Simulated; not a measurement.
**How the volume per atom of InSb (Cmcm, No. 63, 12 atoms in the cell; start mp-20253; a measured phase of this formula has another space group) moves with the method**

No measured value is used here.

```
level (code)         value (Å³/atom)
-------------------  ---------------
LDA              (withheld)
PBE                   29.18
PBE-D3(BJ)            27.38
r²SCAN                28.80
r²SCAN-D4             28.27
```

### Question
Fill in the missing entries.

### Answer

- LDA, value (Å³/atom): 26.41

LDA, PBE, PBE-D3(BJ), r²SCAN, r²SCAN-D4: the relaxation could not lower the start's symmetry, so the cell can be a saddle point above a distorted one. The program's density-functional and Hartree–Fock values are scalar-relativistic unless marked +SOC, with PAW data made under PBE.

A start named mp-… is a Materials Project structure, which need not be a measured phase.
